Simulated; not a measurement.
# Quick settings and what they miss: Cr3GaN (Pm-3m, 5 atoms in the cell)

Self-consistent single point.

```
Cr3GaN
1.0
    3.77368     0.00000     0.00000
    0.00000     3.77368     0.00000
    0.00000     0.00000     3.77368
Cr Ga N
3 1 1
Direct
  0.50000   0.00000   0.50000
  0.00000   0.50000   0.50000
  0.50000   0.50000   0.00000
  0.00000   0.00000   0.00000
  0.50000   0.50000   0.50000
```
Moments meant for the start (each program seeds them in its own way; μB, in the order of the atoms Cr Cr Cr Ga N): 3.0 3.0 3.0 0.0 0.0.

Level of theory: LDA (PW92), default PAW files made with PBE (plane waves).

Base settings: basis.ecutwfc = 420 eV; kpoints.mp_grid.grid = 9 9 9; kpoints.mp_grid.shift = 0.5 0.5 0.5; hamiltonian.xc = lda; hamiltonian.pseudopotentials = {kind: paw} (the program's default PAW files); magnetization.spin_polarized = true; scf.occupations.method = cold; scf.occupations.width = 0.05 eV.

Tight run (finer mesh or higher cutoff; not a proven limit): basis.ecutwfc: 420 eV → 590 eV; kpoints.mp_grid.grid: 9 9 9 → 13 13 13; scf.convergence.dr2_threshold: default (1e-07 eV) → 1e-09 eV. It gave Fermi level (on the code's own zero) 17.37 eV; pressure -6.29 GPa; size of the cell's spin moment 0.00 μB.

Quick runs, as changes from the base:
- A: the base itself
- B: basis.ecutwfc: 420 eV → 335 eV; kpoints.mp_grid.grid: 9 9 9 → 2 2 2; scf.occupations.method: cold → fermi_dirac; scf.occupations.width: 0.05 eV → 0.5 eV; scf.convergence.dr2_threshold: default (1e-07 eV) → 0.0001 eV

Energies are extrapolated to zero smearing width, which holds to low order in the width alone.

The count of work is k-points × plane waves × bands × iterations; it is no time. 

Pressures in the table are the program's without its Pulay estimate, at a fixed set of plane waves; the tight run's value above holds the estimate.

The starting cell comes from a database of computed structures (which also holds hypothetical and non-ambient phases and stackings), without a prior relaxation at this level. Its lattice was rescaled by a random factor within 2.5 % of one. The starting moments vanished: the run ended non-magnetic, which need not be the lowest state. The program warned that a starting moment was not kept. In the base run, with a pressure of about -6 GPa the cell is away from its equilibrium volume at this level.

```tsv
run	energy less tight (meV/atom)	pressure less tight (GPa)	count of work / tight
A	2.3	-0.33	0.18
B	13.9	-0.72	0.0045
```

Among the runs at the tight run's level, the energy misses run from 2.3 to 13.9 meV/atom.

Left out of this page: 3 runs of the series outside the window shown, repeating another row's setting, or not comparable; 1 run of the series unsound by tests on forces, stress, charge or solver warnings.

Keys are those of the program.
